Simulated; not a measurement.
This concerns the energy of configuration A over configuration B. The value is E(A) − E(B).

Cell A: a slab of Al (fcc, Fm-3m) cut along (111), 92 atoms, hexagonal cell of 11.27 Å (109.9 Å²), symmetry P3m1 within 0.02 Å, 12.7 Å thick under 16 Å of vacuum, in-plane vectors held at the crystal's; planes from bottom to top: Al16 × 5 | C6H6, its two faces unlike (dipole correction applied); added, foreign or displaced atoms, above the top plane: C6H6 with no bond to the solid, its nearest contact C···Al 3.50 Å; spin state with PBE: run without spin, k-point mesh 4×4×1.
```yaml
crystal:
  lattice:
    - [11.26585, 0.00000, 0.00000]
    - [5.63292, 9.75651, 0.00000]
    - [0.00000, 0.00000, 29.13243]
  atoms:
    - { symbol: Al, position: [0.91675, 0.16663, 0.27433] }
    - { symbol: Al, position: [0.16663, 0.16663, 0.27433] }
    - { symbol: Al, position: [0.41668, 0.16656, 0.27440] }
    - { symbol: Al, position: [0.66675, 0.16656, 0.27440] }
    - { symbol: Al, position: [0.91666, 0.41667, 0.27428] }
    - { symbol: Al, position: [0.16656, 0.41668, 0.27440] }
    - { symbol: Al, position: [0.41667, 0.41667, 0.27443] }
    - { symbol: Al, position: [0.66675, 0.41668, 0.27440] }
    - { symbol: Al, position: [0.91659, 0.66670, 0.27436] }
    - { symbol: Al, position: [0.16656, 0.66675, 0.27440] }
    - { symbol: Al, position: [0.41668, 0.66675, 0.27440] }
    - { symbol: Al, position: [0.66670, 0.66670, 0.27436] }
    - { symbol: Al, position: [0.91666, 0.91666, 0.27428] }
    - { symbol: Al, position: [0.16663, 0.91675, 0.27433] }
    - { symbol: Al, position: [0.41667, 0.91666, 0.27428] }
    - { symbol: Al, position: [0.66670, 0.91659, 0.27436] }
    - { symbol: Al, position: [0.99999, 0.99999, 0.35509] }
    - { symbol: Al, position: [0.25002, 0.99999, 0.35509] }
    - { symbol: Al, position: [0.49999, 0.99988, 0.35517] }
    - { symbol: Al, position: [0.75013, 0.99988, 0.35517] }
    - { symbol: Al, position: [0.99999, 0.25002, 0.35509] }
    - { symbol: Al, position: [0.24993, 0.24993, 0.35519] }
    - { symbol: Al, position: [0.50007, 0.24986, 0.35520] }
    - { symbol: Al, position: [0.75014, 0.24993, 0.35519] }
    - { symbol: Al, position: [0.99988, 0.49999, 0.35517] }
    - { symbol: Al, position: [0.24986, 0.50007, 0.35520] }
    - { symbol: Al, position: [0.50007, 0.50007, 0.35520] }
    - { symbol: Al, position: [0.75013, 0.49999, 0.35517] }
    - { symbol: Al, position: [0.99988, 0.75013, 0.35517] }
    - { symbol: Al, position: [0.24993, 0.75014, 0.35519] }
    - { symbol: Al, position: [0.49999, 0.75013, 0.35517] }
    - { symbol: Al, position: [0.75000, 0.75000, 0.35516] }
    - { symbol: Al, position: [0.08333, 0.08333, 0.43452] }
    - { symbol: Al, position: [0.33335, 0.08319, 0.43464] }
    - { symbol: Al, position: [0.58344, 0.08312, 0.43459] }
    - { symbol: Al, position: [0.83346, 0.08319, 0.43464] }
    - { symbol: Al, position: [0.08319, 0.33335, 0.43464] }
    - { symbol: Al, position: [0.33325, 0.33325, 0.43449] }
    - { symbol: Al, position: [0.58351, 0.33325, 0.43449] }
    - { symbol: Al, position: [0.83346, 0.33335, 0.43464] }
    - { symbol: Al, position: [0.08312, 0.58344, 0.43459] }
    - { symbol: Al, position: [0.33325, 0.58351, 0.43449] }
    - { symbol: Al, position: [0.58344, 0.58344, 0.43459] }
    - { symbol: Al, position: [0.83330, 0.58340, 0.43469] }
    - { symbol: Al, position: [0.08319, 0.83346, 0.43464] }
    - { symbol: Al, position: [0.33335, 0.83346, 0.43464] }
    - { symbol: Al, position: [0.58340, 0.83330, 0.43469] }
    - { symbol: Al, position: [0.83330, 0.83330, 0.43469] }
    - { symbol: Al, position: [0.91668, 0.16666, 0.51411] }
    - { symbol: Al, position: [0.16666, 0.16666, 0.51411] }
    - { symbol: Al, position: [0.41680, 0.16656, 0.51387] }
    - { symbol: Al, position: [0.66664, 0.16656, 0.51387] }
    - { symbol: Al, position: [0.91665, 0.41669, 0.51421] }
    - { symbol: Al, position: [0.16656, 0.41680, 0.51387] }
    - { symbol: Al, position: [0.41667, 0.41667, 0.51362] }
    - { symbol: Al, position: [0.66664, 0.41680, 0.51387] }
    - { symbol: Al, position: [0.91673, 0.66664, 0.51427] }
    - { symbol: Al, position: [0.16656, 0.66664, 0.51387] }
    - { symbol: Al, position: [0.41680, 0.66664, 0.51387] }
    - { symbol: Al, position: [0.66664, 0.66664, 0.51427] }
    - { symbol: Al, position: [0.91665, 0.91665, 0.51421] }
    - { symbol: Al, position: [0.16666, 0.91668, 0.51411] }
    - { symbol: Al, position: [0.41669, 0.91665, 0.51421] }
    - { symbol: Al, position: [0.66664, 0.91673, 0.51427] }
    - { symbol: Al, position: [0.99998, 0.99998, 0.59497] }
    - { symbol: Al, position: [0.25004, 0.99998, 0.59497] }
    - { symbol: Al, position: [0.49990, 0.00032, 0.59504] }
    - { symbol: Al, position: [0.74979, 0.00032, 0.59504] }
    - { symbol: Al, position: [0.99998, 0.25004, 0.59497] }
    - { symbol: Al, position: [0.25004, 0.25004, 0.59439] }
    - { symbol: Al, position: [0.49985, 0.25031, 0.59455] }
    - { symbol: Al, position: [0.74992, 0.25004, 0.59439] }
    - { symbol: Al, position: [0.00032, 0.49990, 0.59504] }
    - { symbol: Al, position: [0.25031, 0.49985, 0.59455] }
    - { symbol: Al, position: [0.49985, 0.49985, 0.59455] }
    - { symbol: Al, position: [0.74979, 0.49990, 0.59504] }
    - { symbol: Al, position: [0.00032, 0.74979, 0.59504] }
    - { symbol: Al, position: [0.25004, 0.74992, 0.59439] }
    - { symbol: Al, position: [0.49990, 0.74979, 0.59504] }
    - { symbol: Al, position: [0.75000, 0.75000, 0.59505] }
    - { symbol: C, position: [0.29258, 0.54072, 0.71151] }
    - { symbol: C, position: [0.41670, 0.54072, 0.71151] }
    - { symbol: C, position: [0.54072, 0.41670, 0.71151] }
    - { symbol: C, position: [0.54072, 0.29258, 0.71151] }
    - { symbol: C, position: [0.41670, 0.29258, 0.71151] }
    - { symbol: C, position: [0.29258, 0.41670, 0.71151] }
    - { symbol: H, position: [0.19580, 0.63749, 0.71109] }
    - { symbol: H, position: [0.41670, 0.63749, 0.71109] }
    - { symbol: H, position: [0.63749, 0.41670, 0.71109] }
    - { symbol: H, position: [0.63749, 0.19580, 0.71109] }
    - { symbol: H, position: [0.41670, 0.19580, 0.71109] }
    - { symbol: H, position: [0.19580, 0.41670, 0.71109] }
```

Cell B: a slab of Al (fcc, Fm-3m) cut along (111), 92 atoms, hexagonal cell of 11.27 Å (109.9 Å²), symmetry P3m1 within 0.02 Å, 13.6 Å thick under 19 Å of vacuum, in-plane vectors held at the crystal's; planes from bottom to top: Al16 × 5 | C6H6; added, foreign or displaced atoms, above the top plane: C6H6 with no bond to the solid, its nearest contact C···Al 4.29 Å; spin state with PBE: run without spin, k-point mesh 4×4×1.
```
CELL_PARAMETERS angstrom
     11.26585     0.00000     0.00000
      5.63292     9.75651     0.00000
      0.00000     0.00000    32.08286
ATOMIC_POSITIONS crystal
  Al 0.91667 0.16667 0.25760
  Al 0.16667 0.16667 0.25760
  Al 0.41667 0.16667 0.25760
  Al 0.66666 0.16667 0.25760
  Al 0.91666 0.41667 0.25759
  Al 0.16667 0.41667 0.25760
  Al 0.41667 0.41667 0.25761
  Al 0.66666 0.41667 0.25760
  Al 0.91667 0.66667 0.25759
  Al 0.16667 0.66666 0.25760
  Al 0.41667 0.66666 0.25760
  Al 0.66667 0.66667 0.25759
  Al 0.91666 0.91666 0.25759
  Al 0.16667 0.91667 0.25760
  Al 0.41667 0.91666 0.25759
  Al 0.66667 0.91667 0.25759
  Al 0.99999 0.99999 0.33094
  Al 0.25002 0.99999 0.33094
  Al 0.50000 0.00001 0.33093
  Al 0.74999 0.00001 0.33093
  Al 0.99999 0.25002 0.33094
  Al 0.25002 0.25002 0.33095
  Al 0.49999 0.25001 0.33096
  Al 0.74997 0.25002 0.33095
  Al 0.00001 0.50000 0.33093
  Al 0.25001 0.49999 0.33096
  Al 0.49999 0.49999 0.33096
  Al 0.74999 0.50000 0.33093
  Al 0.00001 0.74999 0.33093
  Al 0.25002 0.74997 0.33095
  Al 0.50000 0.74999 0.33093
  Al 0.75000 0.75000 0.33092
  Al 0.08333 0.08333 0.40314
  Al 0.33337 0.08336 0.40317
  Al 0.58331 0.08338 0.40318
  Al 0.83328 0.08336 0.40317
  Al 0.08336 0.33337 0.40317
  Al 0.33336 0.33336 0.40322
  Al 0.58328 0.33336 0.40322
  Al 0.83328 0.33337 0.40317
  Al 0.08338 0.58331 0.40318
  Al 0.33336 0.58328 0.40322
  Al 0.58331 0.58331 0.40318
  Al 0.83333 0.58333 0.40314
  Al 0.08336 0.83328 0.40317
  Al 0.33337 0.83328 0.40317
  Al 0.58333 0.83333 0.40314
  Al 0.83333 0.83333 0.40314
  Al 0.91657 0.16672 0.47538
  Al 0.16672 0.16672 0.47538
  Al 0.41671 0.16678 0.47549
  Al 0.66651 0.16678 0.47549
  Al 0.91665 0.41669 0.47538
  Al 0.16678 0.41671 0.47549
  Al 0.41667 0.41667 0.47562
  Al 0.66651 0.41671 0.47549
  Al 0.91672 0.66664 0.47538
  Al 0.16678 0.66651 0.47549
  Al 0.41671 0.66651 0.47549
  Al 0.66664 0.66664 0.47538
  Al 0.91665 0.91665 0.47538
  Al 0.16672 0.91657 0.47538
  Al 0.41669 0.91665 0.47538
  Al 0.66664 0.91672 0.47538
  Al 0.99999 0.99999 0.54870
  Al 0.25002 0.99999 0.54870
  Al 0.49999 0.00007 0.54878
  Al 0.74994 0.00007 0.54878
  Al 0.99999 0.25002 0.54870
  Al 0.25006 0.25006 0.54889
  Al 0.49994 0.25012 0.54926
  Al 0.74987 0.25006 0.54889
  Al 0.00007 0.49999 0.54878
  Al 0.25012 0.49994 0.54926
  Al 0.49994 0.49994 0.54926
  Al 0.74994 0.49999 0.54878
  Al 0.00007 0.74994 0.54878
  Al 0.25006 0.74987 0.54889
  Al 0.49999 0.74994 0.54878
  Al 0.75000 0.75000 0.54868
  C  0.29271 0.54062 0.68060
  C  0.41667 0.54062 0.68060
  C  0.54062 0.41667 0.68060
  C  0.54062 0.29271 0.68060
  C  0.41667 0.29271 0.68060
  C  0.29271 0.41667 0.68060
  H  0.19599 0.63734 0.68077
  H  0.41667 0.63734 0.68077
  H  0.63734 0.41667 0.68077
  H  0.63734 0.19599 0.68077
  H  0.41667 0.19599 0.68077
  H  0.19599 0.41667 0.68077
```

All numbers come from an electronic-structure code, plane waves with PAW, the program's default PAW set, cutoff 420 eV, 500 eV for r2SCAN. The structures were relaxed with PBE+D3(BJ), within the held lattices, only to the force limit given below; other levels are single points on them. Both cells hold benzene flat over the same hollow site in the same orientation, and differ mainly in its height. The pull on a molecule as far out as in B is weak enough to pass the force limit, so B is most likely a point on the way to the surface, not a second minimum, and the value shows how the energy changes with height. Neutral cells; Fermi-Dirac smearing of at most 0.10 eV in the solids, energies taken to zero width. The lattices are those relaxed with PBE+D3(BJ), so at other levels the solids can be strained, which adds to the spread. Larger cells are relaxed from a start prepared with the learned potential CHGNet, on a coarser mesh till forces fall under 0.03 eV/Å, which some starts already meet. A dispersion term (D3(BJ), or D4 for r2SCAN) was computed beside these levels and is taken off wherever the name lacks it. Nuclei at rest; no vibrational terms. No structure search was made; lower ones may exist. No correction for cell size. Cell A has symmetry P3m1 within 0.02 Å and got no random move, so less symmetric positions, which may lie lower, weren't tried. Cell B has symmetry P3m1 within 0.02 Å and got no random move, so less symmetric positions, which may lie lower, weren't tried.

Problem. Predict the value from r2SCAN+D4.

Solution. -0.09 eV for A less B, so A lies lower.

Problem. How does the value move with the functional?

Solution. 
```
Level       value (eV)  less r2SCAN+D4
----------  ----------  --------------
PBE               0.10            0.19
PBE+D3(BJ)       -0.17           -0.08
r2SCAN            0.01            0.10
```

The levels shown span 0.27 eV, from PBE+D3(BJ) (-0.17) to PBE (0.10). They disagree on the sign.
